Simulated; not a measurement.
**CaMn2P2, magnetic orders**

The parent structure is CaMn₂P₂ (space group P-3m1, No. 164; a = 3.7270 Å, c = 6.6855 Å; ferromagnetic; a cell from a computed database). This is a contracted, low-moment state: real CaMn₂P₂ is an antiferromagnetic insulator with a clearly larger cell and larger Mn moments.

Each order is relaxed in cell and atoms; arrows give the starting signs on the magnetic atoms.

Level of theory: PBEsol/PAW, spin-orbit coupling left out.

Notes on the quantities. energy relative to the base: σ→0; to 0.01 eV only: unlike meshes or grids.

| variant | energy relative to the base | magnetic state | volume per atom | largest site moment |
|---|---|---|---|---|
| base | 0.00 eV/atom | ferromagnetic | 16.08 Å³ | 1.59 μB |
| ↑↓↓↑ start, q = (0, 1/2, 1/2), 10 atoms | 0.00 eV/atom | ferromagnetic | 16.08 Å³ | 1.59 μB |
| ↑↓↑↓ start, q = (0, 0, 1/2), 10 atoms | 0.00 eV/atom | antiferromagnetic (moments cancel) | 16.11 Å³ | (withheld) |
| ↑↓ start, q = (0, 0, 0), 5 atoms | +0.01 eV/atom | antiferromagnetic (moments cancel) | 16.66 Å³ | (withheld) |
| non-magnetic | +0.04 eV/atom | – | 15.80 Å³ | – |

### Question
Some entries are withheld; estimate them.

### Answer

- ↑↓↑↓ start, q = (0, 0, 1/2), 10 atoms, largest site moment: 1.66 μB
- ↑↓ start, q = (0, 0, 0), 5 atoms, largest site moment: 2.09 μB

Other magnetic orders and the high-moment state at larger volume, which the real material has, were not ruled out, so these rows don't give its ground state. Whether these cells are dynamically stable was not tested. Seeded moments were not kept for ↑↓↓↑ start, q = (0, 1/2, 1/2), 10 atoms. Spin-polarised in the final run: ↑↓↓↑ start, q = (0, 1/2, 1/2), 10 atoms, base, ↑↓↑↓ start, q = (0, 0, 1/2), 10 atoms and ↑↓ start, q = (0, 0, 0), 5 atoms; the other runs are not. The non-magnetic run lies above all the magnetic ones, so CaMn2P2 is magnetic at this level.
